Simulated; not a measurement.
Levels about the gap of amorphous W$_{24}$O$_{72}$ (96 atoms in a cell of 1575 Å³, 5.86 g/cm³; zone centre alone, so wide bands show as single levels with stretches between that a denser mesh fills), at the geometry that PBE relaxed, where it gives 2.1 GPa on a denser mesh. The participation number counts the atoms over which a state spreads; weights are charges in smoothed Voronoi cells. The levels come from a single point, so bond lengths are those of that geometry. Method of the levels: PBE, scalar-relativistic without spin-orbit coupling. Sampling: the zone centre alone; Fermi-Dirac width 0.02 eV; no spin polarisation. At PBE the levels at the filled edge of the gap are localised (band-tail or defect states).

The cell was made by melting and quenching with the CHGNet potential and then relaxed with DFT. O atoms were pushed apart under 1.9 Å during the dynamics, to hinder bonds among them. The hot cell started wider than the set density and was brought back towards it in steps. It is the lowest in DFT energy of 4 quenches. It is a model cell: composition and starting density were chosen by hand, and all elements were melted together. No dispersion term was used. Its final density is the set value. The simulated quench (nominally 55 K/ps over its main leg) is rapid and tends to freeze in more defects than a deposited or slowly cooled glass has. A cell of this size samples the disorder only roughly. The volume was held where the preparation left it, at a PBE pressure of 2.1 GPa. Stress components on the final sampling reach 3.0 GPa.

```json
[
 {"E - E(highest filled), eV": "-0.29", "filling": "filled", "participation number": "21.0", "largest on": "O, 2 neighbours", "weight O": "0.97", "weight W": "0.03"},
 {"E - E(highest filled), eV": "-0.27", "filling": "filled", "participation number": "33.5", "largest on": "O, 2 neighbours", "weight O": "0.97", "weight W": "0.03"},
 {"E - E(highest filled), eV": "-0.23", "filling": "filled", "participation number": "20.1", "largest on": "O, 2 neighbours", "weight O": "0.96", "weight W": "0.04"},
 {"E - E(highest filled), eV": "-0.19", "filling": "filled", "participation number": "21.1", "largest on": "O, 2 neighbours", "weight O": "0.97", "weight W": "0.03"},
 {"E - E(highest filled), eV": "-0.19", "filling": "filled", "participation number": "19.9", "largest on": "O, 1 neighbours", "weight O": "0.98", "weight W": "0.02"},
 {"E - E(highest filled), eV": "-0.10", "filling": "filled", "participation number": "14.1", "largest on": "O, 2 neighbours", "weight O": "0.97", "weight W": "0.03"},
 {"E - E(highest filled), eV": "0.00", "filling": "filled", "participation number": "13.8", "largest on": "O, 2 neighbours", "weight O": "0.98", "weight W": "0.02"},
 {"E - E(highest filled), eV": "2.45", "filling": "empty", "participation number": "15.5", "largest on": "W, 5 neighbours", "weight O": "0.40", "weight W": "0.60"},
 {"E - E(highest filled), eV": "2.56", "filling": "empty", "participation number": "26.6", "largest on": "W, 6 neighbours", "weight O": "0.43", "weight W": "0.57"},
 {"E - E(highest filled), eV": "2.67", "filling": "empty", "participation number": "27.0", "largest on": "W, 6 neighbours", "weight O": "0.42", "weight W": "0.58"},
 {"E - E(highest filled), eV": "2.70", "filling": "empty", "participation number": "22.0", "largest on": "W, 5 neighbours", "weight O": "0.42", "weight W": "0.58"},
 {"E - E(highest filled), eV": "2.85", "filling": "empty", "participation number": "17.2", "largest on": "W, 6 neighbours", "weight O": "0.42", "weight W": "0.58"},
 {"E - E(highest filled), eV": "2.88", "filling": "empty", "participation number": "31.8", "largest on": "W, 5 neighbours", "weight O": "0.43", "weight W": "0.57"},
 {"E - E(highest filled), eV": "3.02", "filling": "empty", "participation number": "28.9", "largest on": "W, 6 neighbours", "weight O": "0.42", "weight W": "0.58"}
]
```

Most localised among these is the filled level at +0.00 eV, on a O atom, which has 2 neighbours (W 1.87 Å, W 1.97 Å).
